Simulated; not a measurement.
Ga(P,As): Ga₈AsP₇

A 32-atom cell of Ga(P,As) started in the zinc blende structure, site fractions P 0.875, As 0.125, short-range order -0.05 in the first shell of the mixed sites (0 is random, a negative value favours unlike neighbours), space group Fmm2 at the end, an ordered arrangement that its symmetry holds.

The mixing enthalpy is taken against the end members in the zinc blende type, relaxed in the same cell and mesh.

These are PBE (plane waves to 420 eV, PAW) values and carry that method's errors. Scalar-relativistic, without spin–orbit coupling; PBE gaps are too small against experiment. Its k-point mesh 3×3×3, Fermi–Dirac width 0.01 eV.

| Property | Result |
|---|---|
| volume per atom | 21.19 Å³ |
| Ga–P bonds | 2.388 Å on average, from 2.377 to 2.399 (56) |
| As–Ga bonds | 2.459 Å on average, from 2.454 to 2.463 (8) |
| mixing enthalpy per site of the mixed sublattice | 6 meV |
| departure of the mean lattice parameter from Vegard's line | under 0.15 %, inside the noise of the relaxations |
| PBE gap over the mesh and listed points off it | 1.38 eV |

```
CELL_PARAMETERS angstrom
     -5.53401     5.53401     5.53447
      5.53401    -5.53401     5.53447
      5.53450     5.53450    -5.53447
ATOMIC_POSITIONS crystal
  Ga 0.00058 0.25104 0.75749
  Ga 0.00700 0.50700 0.50000
  Ga 0.00070 0.75116 0.25042
  Ga 0.25028 0.00074 0.74958
  Ga 0.99891 0.99891 0.00000
  Ga 0.25712 0.24952 0.50000
  Ga 0.25116 0.50070 0.25042
  Ga 0.50074 0.75028 0.74958
  Ga 0.24848 0.74848 0.99908
  Ga 0.49971 0.99971 0.50000
  Ga 0.49355 0.24309 0.24251
  Ga 0.75104 0.50058 0.75749
  Ga 0.49891 0.49891 0.00000
  Ga 0.74952 0.75712 0.50000
  Ga 0.74309 0.99355 0.24251
  Ga 0.74940 0.24940 0.00092
  P  0.25091 0.50090 0.00185
  P  0.25296 0.75296 0.75192
  P  0.25097 0.99918 0.50000
  P  0.49905 0.24905 0.99815
  P  0.24904 0.24900 0.24811
  P  0.50093 0.50090 0.75189
  P  0.49918 0.75097 0.50000
  P  0.74905 0.99905 0.99815
  P  0.49706 0.99706 0.24803
  P  0.74904 0.24904 0.75197
  As 0.74902 0.50077 0.50000
  P  0.00090 0.75091 0.00185
  P  0.74900 0.74904 0.24811
  P  0.00090 0.00093 0.75189
  As 0.00077 0.24902 0.50000
  P  0.00105 0.50105 0.24808
```
